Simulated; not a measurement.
Bond-angle distributions (per cent of the angles at each element, bins of 10°) of a relaxed model of amorphous In$_{24}$O$_{39}$La$_{2}$ at 6.32 g/cm³. Calculation: PBE, scalar-relativistic without spin-orbit coupling (plane waves to 420 eV, PAW).

A CHGNet melt-quench gave the starting glass, which DFT then relaxed. O atoms were pushed apart under 1.9 Å during the dynamics, to hinder bonds among them. The hot cell started wider than the set density and was brought back towards it in steps. It is the lowest in DFT energy of 2 quenches. It is a model cell: composition and starting density were chosen by hand, and all elements were melted together. No dispersion term was used. Its density started from a set value of 6.51 and ended at 6.32 g/cm³. The quench (nominally 280 K/ps over its main leg) was far faster than any real one, so the model tends to hold more defects than a real film. One small periodic cell is one sample of the glass; other quenches scatter about these values. Volume and shape were free in the relaxation.

Cut-offs for bonds: In-In 3.12 Å, In-O 2.58 Å, In-La 3.54 Å, O-O 1.58 Å, O-La 3.00 Å, La-La 3.96 Å. Two cations that share two anions don't count as bonded, nor two that share one unless they lie closer than In-In 3.04 Å, In-La 3.45 Å, La-La 3.85 Å.

| angle (°) | at In | at O | at La |
|---|---|---|---|
| 50-60 | 0 | 0 | 4 |
| 60-70 | 0 | 0 | 16 |
| 70-80 | 12 | 0 | 16 |
| 80-90 | 22 | 6 | 8 |
| 90-100 | 19 | 21 | 12 |
| 100-110 | 14 | 25 | 6 |
| 110-120 | 10 | 21 | 8 |
| 120-130 | 5 | 12 | 6 |
| 130-140 | 2 | 11 | 2 |
| 140-150 | 2 | 3 | 16 |
| 150-160 | 7 | 1 | 4 |
| 160-170 | 2 | 0 | 0 |
| 170-180 | 4 | 0 | 0 |

They go with these counts of neighbours within the cut-offs, cation contacts included: In mean 5.1, most often 5; O mean 3.5, most often 4; La mean 7.5 (only two atoms, one with 7 and one with 8).
